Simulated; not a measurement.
## How a calculation on the (110) slab of Zn (cut from a parent of space group no. 194; 10 atoms in the cell) responds to its settings

```xyz
10
Lattice="4.8283 0.0000 0.0000 0.0000 4.4865 0.0000 0.0000 0.0000 21.2287" Properties=species:S:1:pos:R:3 pbc="T T T"
Zn     3.6212     3.4089     8.0000
Zn     1.2071     0.4179     8.0000
Zn     3.6212     1.1656     9.3071
Zn     1.2071     2.6611     9.3071
Zn     3.6212     3.4089    10.6143
Zn     1.2071     0.4179    10.6143
Zn     3.6212     1.1656    11.9215
Zn     1.2071     2.6611    11.9215
Zn     3.6212     3.4089    13.2287
Zn     1.2071     0.4179    13.2287
```

Base run A: PBE, PAW files, self-consistent single point.

Its settings: basis.ecutwfc = 420 eV; kpoints.mp_grid.grid = 5 5 1; hamiltonian.xc = pbe; hamiltonian.pseudopotentials = {kind: paw} (the program's default PAW files); scf.occupations.method = cold; scf.occupations.width = 0.1 eV.

The starting cell comes from a database of computed structures (which also holds hypothetical and non-ambient phases and stackings), without a prior relaxation at this level. The slab is cut from that crystal, and its faces are unrelaxed. Its lattice was rescaled in the plane by a random factor within 2.5 % of one.

ΔF is the free energy per atom less that of run A. 

```csv
run,change,ΔF (meV/atom),largest force (eV/Å)
A,base,0.00,0.679
B,vacuum of 8 angstrom (first run: 16 Å); efield.axis: default → 3; efield.dipole_correction: default → true,1.11,0.681
C,vacuum of 12 angstrom (first run: 16 Å); efield.axis: default → 3; efield.dipole_correction: default → true,0.01,0.679
D,vacuum of 18 angstrom (first run: 16 Å); efield.axis: default → 3; efield.dipole_correction: default → true,0.00,0.679
E,efield.axis: default → 3; efield.dipole_correction: default → true,0.00,0.679
```

Run C against A: The free energy hardly moves (within 1 meV/atom) and the largest force stays at 0.679 eV/Å.

Run B against A: The free energy rises by 1.1 meV/atom and the largest force hardly changes (0.679 to 0.681 eV/Å).

Keys are those of the program.
